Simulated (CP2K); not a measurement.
A self-consistent single point of a sheet of ZrSe2 (3 atoms in the cell) with CP2K.

Method: vdW-DF-cx, GPW, DZVP-MOLOPT-SR-GTH basis, GTH-PBE potentials (GTH_POTENTIALS) in CP2K 2026.2.

```
ZrSe2
1.0
    3.81260     0.00000     0.00000
   -1.90630     3.30181     0.00000
    0.00000     0.00000    17.09987
Zr Se
1 2
Cartesian
 -0.00899  -0.06522   8.51981
  0.05028   2.21005  10.12969
  1.86500   1.15699   7.00029
```

Reference input (self-consistent single point, DFT PBE, GPW, DZVP-MOLOPT-SR-GTH basis, GTH-PBE potentials (GTH_POTENTIALS)): CUTOFF = 500 Ry; REL_CUTOFF = 50 Ry; SMEAR/METHOD = FERMI_DIRAC; ELECTRONIC_TEMPERATURE = 1160.45 K; KPOINTS/SCHEME = MONKHORST-PACK 7 7 1; XC_FUNCTIONAL = PBE; Zr/BASIS_SET = DZVP-MOLOPT-SR-GTH-q12; Zr/POTENTIAL = GTH-PBE-q12; Se/BASIS_SET = DZVP-MOLOPT-SR-GTH-q6; Se/POTENTIAL = GTH-PBE-q6; METHOD = GPW; EPS_DEFAULT = 1e-11. This run's input differs from it in these lines:

```diff
@@ -43,4 +43,16 @@
     &XC
-      &XC_FUNCTIONAL PBE
+      &XC_FUNCTIONAL
+        &GGA_X_LV_RPW86
+        &END GGA_X_LV_RPW86
+        &PW92
+        &END PW92
       &END XC_FUNCTIONAL
+      &VDW_POTENTIAL
+        DISPERSION_FUNCTIONAL NON_LOCAL
+        &NON_LOCAL
+          TYPE DRSLL
+          KERNEL_FILE_NAME vdW_kernel_table.dat
+          CUTOFF 100
+        &END NON_LOCAL
+      &END VDW_POTENTIAL
     &END XC
```

Output, abridged:

```
 SCF WAVEFUNCTION OPTIMIZATION

  Step     Update method      Time    Convergence         Total energy    Change
     1 NoMix/Diag. 0.20E+00      -     2.07080324       -66.3133058881 -6.63E+01
     2 Broy./Diag. 0.20E+00      -     0.02925768       -66.4696475693 -1.56E-01
     3 Broy./Diag. 0.20E+00      -     0.14066341       -66.2630241404  2.07E-01
     4 Broy./Diag. 0.20E+00      -     0.02037085       -66.0154468570  2.48E-01
     5 Broy./Diag. 0.20E+00      -     0.01367377       -66.0477410802 -3.23E-02
     6 Broy./Diag. 0.20E+00      -     0.00891350       -66.0545567299 -6.82E-03
   [... 19 lines left out ...]
    26 Broy./Diag. 0.20E+00      -     0.00000130       -66.1222617717 -4.85E-06
    27 Broy./Diag. 0.20E+00      -     0.00000185       -66.1222567248  5.05E-06
    28 Broy./Diag. 0.20E+00      -     0.00000107       -66.1222634750 -6.75E-06
    29 Broy./Diag. 0.20E+00      -     0.00000073       -66.1222670374 -3.56E-06
  *** SCF run converged in    29 steps ***

  Overlap energy of the core charge distribution:               0.00000000004464
  Self energy of the core charge distribution:               -126.25418965999854
  Core Hamiltonian energy:                                     27.96090881097534
  Hartree energy:                                              42.25243994098086
  Exchange-correlation energy:                                -10.20893265676344
  Dispersion energy:                                            0.12765293898868
  Electronic entropic energy:                                  -0.00014641236276
  Fermi energy:                                                -0.05699539155416

  Total energy:                                               -66.12226703736064
   [... lines left out ...]

 STRESS| Analytical stress tensor [bar]
 STRESS|                        x                   y                   z
 STRESS|      x       -7.71278855670E+03   2.02310281132E+03  -6.11448366068E+03
 STRESS|      y        2.02310281132E+03  -2.63578420102E+03   5.43073598616E+03
 STRESS|      z       -6.11448366068E+03   5.43073598616E+03   3.09054645726E+03
 STRESS| 1/3 Trace                                            -2.41934210016E+03
```

The run converged in 29 iterations. Against the reference run the largest force hardly changes (0.764 to 0.770 eV/Å) and the gap on the mesh goes from 0.664 to 0.645 eV.

The starting cell was generated: these elements placed on a structure prototype, without a prior relaxation; it need not be a known phase or ordering of this composition. Its atoms were displaced at random. Values carry the incompleteness of an atom-centred basis. The potentials were made for another functional than the one used.

Cost on one core of a shared machine: roughly 30 s.
